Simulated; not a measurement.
Input for In-slab on MoS2 (a single-point run at a fixed geometry, not relaxed in r2SCAN) (MoS2 trigonal-prismatic (1H); with S of the lower layer towards In of the upper; facing atoms over hollows or bridges; layers strained to one cell):

Input:
```yaml
crystal:
  lattice:
    - [3.153981838, 0.0, 0.0]
    - [-1.576990919, 2.731428395, 0.0]
    - [0.0, 0.0, 32.161]
  atoms:
    - { symbol: S, position: [0.666666667, 0.333333333, 0.271547372] }
    - { symbol: Mo, position: [0.333333333, 0.666666667, 0.320269842] }
    - { symbol: S, position: [0.666666667, 0.333333333, 0.369241016] }
    - { symbol: In, position: [0.333333333, 0.666666667, 0.464476169] }
    - { symbol: In, position: [0.666666667, 0.333333333, 0.554755672] }
    - { symbol: In, position: [0.0, 0.0, 0.644010689] }
    - { symbol: In, position: [0.333333333, 0.666666667, 0.735087241] }
  symmetry: { detect: true }
basis:
  ecutwfc: 500
  ecutrho_ratio: 4
  xc_grid: 4
kpoints:
  mp_grid: { grid: [15, 15, 1] }
hamiltonian:
  xc: r2scan
  dispersion: none
  pseudopotentials: { kind: paw }
scf:
  n_extra_bands: 18
  occupations: { method: fermi_dirac, width: 0.05 }
  convergence: { dr2_threshold: 0.000000001 }
output:
  eigenvalues: true
efield:
  axis: 3
  dipole_correction: true
```

The numbers are results of r2SCAN (plane waves to 500 eV, PAW), not measurements. No spin–orbit coupling; the runs are not spin-polarised. Its k-point mesh 15×15×1, Fermi–Dirac width 0.05 eV. A dipole correction is on.

Q: Write the closing report of this run, without the band table and long remarks, to eight decimals at most.

A: 
```
SCF converged after 18 iterations
an eigenvalue changed by more than its tolerance at an iteration that met the thresholds in force, so the SCF went on 2 times, its first undamped step at …
Free energy (F): -29228.963885 eV
Harris-Foulkes:  -29228.963885 eV  (|F-HF|=2.11e-10)
Internal energy: -29228.942162 eV  (E = F + TS)
E sigma→0 (E₀):  -29228.953024 eV
Entropy (-TS):   -0.021723 eV (-3.103 meV/atom)
Fermi energy:    4.315576 eV
Dipole field:    D = 0.019317 V/Å  (p = 0.029577 e·Å, saw-weighted, corrected)
Work function:   Φ+ = 3.9400 eV   Φ− = 4.5613 eV
Levels:          The Fermi level and band energies are counted from a zero that moves with the ramp; work functions are not
--- Per-component energies (eV) ---
  E_band       = -800.580956
  E_kinetic    = 1622.203293
  E_local      = -77398.970238  (includes V_loc(G=0)·N_el)
  E_nonlocal   = 1664.841769
  E_hartree    = 37759.814681
  E_xc         = -1169.540562
  E_vxc        = -877.877453  (∫ρ·V_xc dr)
  E_paw        = -21161.820194  (= ΣΔE_a)
  E_vpaw       = -1386.791253  (= ΣTr[D̂ρ^β])
  E_aug_tail   = 0.000040  (compensation charges beyond the density's cutoff)
  E_vtau       = 56.539418  (kinetic-family band-sum trace: ∫τ·v_τ [+ j·A + Jᵃ·Aᵃ] dr)
  E_efield     = 0.000286  (sawtooth field / dipole correction)
  E_vefield    = -0.153527  (∫n·V_field dr)
  E_ewald      = 29451.107318
  E_core_change = 3.421446  (= ΣΔE_core)
  E_smearing   = -0.021723  (= −TS)
  E_closure    = 0.000000  (closes the sum)
  Σ components = -29228.963885   (vs F -29228.963885, Δ=0.00e0)
```

Cost: very roughly 2.3 core-minutes.
